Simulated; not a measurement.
Cost and result by functional for the surface energy, mean of two unlike faces, of the (111) surface of rutile RuO2 in its 1x1 cell (cut with top plane Ru, bottom plane 3 O + Ru), outermost plane spacing 0.87 Å in the ideal cut, in the program (plane waves, PAW). Single points on the PBE structure, on one kind of machine; costs are rough ratios of the slab run's core time (references not counted) to the cheapest single point. r2SCAN's cost holds its higher cutoff (500 against 420 eV). Differences are taken against r2SCAN for comparison alone: no measured value is at hand, so the table doesn't rank accuracy.

Model: 30-atom slab, O20Ru10, 10.3 Å thick at the start (thin: gaps and levels are the slab's own), 7x7x1 mesh, Fermi-Dirac 0.1 eV, dipole correction, all atoms relaxed; symmetry of the start imposed; no spin, no spin-orbit, no U. These notes are the PBE run's.

```json
[
 {"functional": "RPBE", "relative cost": "1", "surface energy, mean of two unlike faces, (J/m²)": "1.48", "less r2SCAN (J/m²)": "-0.61"},
 {"functional": "LDA", "relative cost": "1", "surface energy, mean of two unlike faces, (J/m²)": "2.26", "less r2SCAN (J/m²)": "0.17"},
 {"functional": "PBEsol", "relative cost": "1", "surface energy, mean of two unlike faces, (J/m²)": "2.00", "less r2SCAN (J/m²)": "-0.09"},
 {"functional": "r2SCAN", "relative cost": "2", "surface energy, mean of two unlike faces, (J/m²)": "2.08", "less r2SCAN (J/m²)": "0.00"},
 {"functional": "PBE (the relaxed run's value)", "relative cost": "–", "surface energy, mean of two unlike faces, (J/m²)": "1.74", "less r2SCAN (J/m²)": "-0.34"}
]
```

The values span 0.78 J/m², while the single points' costs differ by a factor of roughly 2. Differences are of unrounded values.

The program is an electronic-structure code.
